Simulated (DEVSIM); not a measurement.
Device: TiN/AlN/n-Ge capacitor, at 300 K.

| layer (left to right) | material | thickness (nm) | Nd (cm⁻³) |
|---|---|---|---|
| 1 | AlN | 6.70 | - |
| 2 | Ge | 4100 | 2.1e16 |

Metal gate on the left, work function 4.7 eV. Fixed charge at the semiconductor interface -8.4e10 cm⁻² (in units of +e); no interface traps.

Constants are typed, rounded textbook-type inputs, not results; the design itself was drawn at random and stands for no fabricated device. Values at 300 K.

```tsv
parameter	AlN	Ge
gap (eV)	6.1	0.664
affinity (eV)	1.9	4
permittivity	8.5	16
Nc (cm⁻³)	-	1.04e19
Nv (cm⁻³)	-	6e18
```

DEVSIM, 1D Poisson equation in equilibrium, Boltzmann statistics, complete ionisation; no quantum confinement or tunnelling. Metal contacts follow the ideal Schottky-Mott rule: no Fermi-level pinning, no interface dipoles.

Task: Give the band bending (positive: bands bend down) and minority sheet density.

Result: 
| Vg (V) | ψs (V) | minority carriers (cm⁻²) |
|---|---|---|
| -0.15 | -0.494 | 1.1e12 |
| 0 | -0.450 | 3.2e11 |
| 0.15 | -0.351 | 1.1e10 |
| 0.3 | -0.214 | < 1e8 |
| 0.45 | -0.081 | < 1e8 |
| 0.6 | 0.033 | < 1e8 |
| 0.75 | 0.102 | < 1e8 |
| 0.9 | 0.140 | < 1e8 |
